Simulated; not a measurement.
## Convergence series on TlCrSe₂ (R3m, 4 atoms in the cell)

```xyz
4
Lattice="1.6602 0.9585 9.5372 -1.6602 0.9585 9.5372 0.0000 -1.9171 9.5372" Properties=species:S:1:pos:R:3 pbc="T T T"
Cr     0.0000     0.0000    28.5000
Tl     0.0000     0.0000     4.6543
Se     0.0000     0.0000    10.9526
Se     0.0000     0.0000     7.9088
```
Moments meant for the start (each program seeds them in its own way; μB, in the order of the atoms Cr Tl Se Se): 3.0 0.0 0.0 0.0.

Computed with LDA (PW92), PAW files made with PBE (plane waves).

The starting cell comes from a database of computed structures (which also holds hypothetical and non-ambient phases and stackings), without a prior relaxation at this level. Cr sits in trigonal prisms of Se here, unlike the octahedra of the known compound (R-3m), so this is a hypothetical phase. The moments shrank to a small part of their start, a low-spin state that need not be the lowest. In the base run, with a pressure of about -6 GPa the cell is away from its equilibrium volume at this level. The program's pressure includes its estimate of the finite-basis (Pulay) stress.

Held fixed: basis.ecutwfc = 420 eV; hamiltonian.xc = lda; hamiltonian.pseudopotentials = {kind: paw} (the program's default PAW files); magnetization.spin_polarized = true; scf.occupations.method = cold; scf.occupations.width = 0.1 eV.

ΔF is the free energy per atom less that of the last row (18 18 18). The row 6 6 6 stands out in energy, moment and iterations: its moment nearly vanishes, but its ΔF fits the steady fall along the meshes divisible by 3 (118.9, 21.6 and 4.5 meV/atom for 3, 6 and 9), so it is probably mostly an error of the mesh.

```csv
kpoints.mp_grid.grid,ΔF (meV/atom),pressure (GPa),largest force (eV/Å),size of the net moment (μB/atom),k-points,iterations
1 1 1,1308.7,-5.48,3.330,0.25,1,26
2 2 2,216.5,-3.48,0.465,0.21,4,22
3 3 3,118.9,-6.41,0.539,0.17,6,23
4 4 4,-2.2,-6.30,0.411,0.15,13,21
5 5 5,1.30,-6.27,0.538,0.11,19,24
6 6 6,21.6,-5.96,0.477,0.02,32,44
7 7 7,-5.4,-6.32,0.520,0.08,44,19
8 8 8,-5.3,-6.36,0.538,0.09,65,17
9 9 9,4.5,-6.22,0.527,0.09,85,18
11 11 11,-2.2,-6.28,0.535,0.07,146,16
13 13 13,1.36,-6.27,0.520,0.08,231,20
15 15 15,0.17,-6.25,0.529,0.08,344,18
18 18 18,0.00,-6.27,0.528,0.08,580,18
```

Pressure within 0.5 GPa of the last row: from kpoints.mp_grid.grid = 3 3 3 on; the one before it is off by 2.8 GPa. The value it settles on is -6.3 GPa at this level of theory and with the other settings as held.

Energy within 1 meV/atom of the last row: from kpoints.mp_grid.grid = 15 15 15 on; the one before it is off by 1.4 meV/atom. Only the last setting checks this, so the series should go further.

Keys are those of the program.
